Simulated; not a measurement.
Start from TiC in the rock salt structure (space group Fm-3m, No. 225; a = 4.3330 Å; relaxed with 0.1 eV smearing). Axes: x, y, z lie along the cube axes.

Method: PBE/PAW, without spin-orbit coupling.

The change: uniaxial strain ε_xx = +1.16 %, all other strain components held at zero; the atoms relax in the strained cell.

Q: Predict the stress tensor and what it implies for the stiffness.

A: Stress of the strained cell less that of the base (GPa, compression positive):
```
   -5.5     0.0     0.0
    0.0    -1.4     0.0
    0.0     0.0    -1.4
```

Then −Δσ_ii/ε with ε = 0.0116 gives relaxed-ion elastic constants: C11 ≈ 477 GPa, C12 ≈ 118 GPa and C13 ≈ 118 GPa.

No phonon test of stability was made. All final runs are without spin polarisation.
